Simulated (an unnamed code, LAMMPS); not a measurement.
**Ge well of 20 atomic layers along [001] in random Si0.2Ge0.8, interfaces graded over 8 layers**

Cell 17.11 × 17.11 × 63.29 Å, Si78Ge714, 792 atoms. Prepared with Tersoff's 1989 multicomponent potential (SiCGe.tersoff) in LAMMPS: minimisation of the atomic positions in a fixed cell, which this potential finds stretched (pressure −3.2 GPa). 

That structure was relaxed on in the same fixed cell, so that no change of lattice constant shows, with PBE, support functions at accuracy medium on the grid of 370 eV (unnamed code). Basis: localised support functions (accuracy medium) on a full density matrix. k-points: zone centre alone; occupations: Fermi-Dirac, 0.010 eV; spin polarisation not allowed. Scalar-relativistic, no spin-orbit coupling.

Question: What does DFT change in the classical structure?

Answer: The energy falls by 0.3 meV an atom over 2 steps; atoms move by 0.021 Å root mean square, 0.05 Å at most.
```tsv
quantity	classical minimum	after DFT steps
4-fold atoms (%)	100.0	100.0
spread of bond angles (°)	0.7	0.9
```
